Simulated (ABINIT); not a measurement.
Input and output of a self-consistent single point for LiMg (P-6m2, 2 atoms in the cell) (ABINIT).

Computed with PBEsol, norm-conserving pseudopotentials (PseudoDojo nc-sr-04 PBEsol standard) (plane waves; ABINIT 10.0.3).

```
CELL_PARAMETERS angstrom
      3.10850     0.00000     0.00000
     -1.55425     2.69204     0.00000
      0.00000     0.00000     5.02547
ATOMIC_POSITIONS crystal
  Li 0.00000 0.00000 0.00000
  Mg 0.66667 0.33333 0.50000
```

Reference input (self-consistent single point, DFT, PBEsol, plane waves, norm-conserving pseudopotentials (PseudoDojo nc-sr-04 PBEsol standard)): pseudos = [Li.upf, Mg.upf]; ecut = 1143 eV; occopt = 7; tsmear = 0.00999582 Ha; ngkpt = 12 12 7; nshiftk = 1; shiftk = 0 0 0; potentials = PseudoDojo nc-sr-04 PBEsol standard; nband = 12; kptopt = 1; nstep = 100; toldfe = 1e-09 Ha. This run's input differs from it in these lines:

```diff
@@ -25,3 +25,3 @@
 nstep 100
-toldfe 1.0e-09
+toldfe 0.0037
 prtwf 0
```

Log, with long lists cut:

```
--- !BeginCycle
solver: {iscf: 7, nstep: 100, nline: 4, wfoptalg: 0, }
tolerances: {toldfe: 3.70E-03, }
...

     iter   Etot(hartree)      deltaE(h)  residm     vres2
 ETOT  1  -66.438678761755    -6.644E+01 7.422E-02 1.011E+02
 ETOT  2  -66.462563269209    -2.388E-02 3.196E-03 1.693E+00
 ETOT  3  -66.462647645622    -8.438E-05 4.716E-04 5.490E-02
 ETOT  4  -66.462651473741    -3.828E-06 5.565E-04 6.375E-03
 At SCF step    4, etot is converged :
  for the second time, diff in etot=  3.828E-06 < toldfe=  3.700E-03

 Cartesian components of stress tensor (hartree/bohr^3)
  sigma(1 1)=  1.95757147E-05  sigma(3 2)=  0.00000000E+00
  sigma(2 2)=  1.95757147E-05  sigma(3 1)=  0.00000000E+00
  sigma(3 3)=  1.96739415E-05  sigma(2 1)=  2.76079705E-14

 ----iterations are completed or convergence reached----

 reduced coordinates (array xred) for    2 atoms
       0.000000000000      0.000000000000      0.000000000000
       0.666666666667      0.333333333333      0.500000000000
 cartesian forces (eV/Angstrom) at end:
    1      0.00000000000000     0.00000000000000    -0.00000000000000
    2     -0.00000000000000    -0.00000000000000    -0.00000000000000
 frms,max,avg= 6.2856128E-27 1.0887001E-26   0.000E+00  0.000E+00  0.000E+00 e/A
   [... lines left out ...]
 Fermi (or HOMO) energy (eV) =   2.31156   Average Vxc (eV)=  -8.01690
   [... lines left out ...]
total_energy        : -6.64626514737408E+01
total_energy_eV     : -1.80854072160535E+03
band_energy         : -1.74252486838154E+01
...

-Cartesian components of stress tensor (GPa)         [Pressure= -5.7690E-01 GPa]
- sigma(1 1)=  5.75937315E-01  sigma(3 2)=  0.00000000E+00
- sigma(2 2)=  5.75937313E-01  sigma(3 1)=  0.00000000E+00
- sigma(3 3)=  5.78827246E-01  sigma(2 1)=  8.12254399E-10

 Calculation completed.
```

The run converged in 4 iterations. Against the reference run the free energy stays essentially unchanged (within 1 meV/atom) and the pressure goes from 0.02 to -0.58 GPa.

The starting cell comes from a database of computed structures (which also holds hypothetical and non-ambient phases and stackings), without a prior relaxation at this level.

Cost on one core of a shared machine: roughly 80 s.
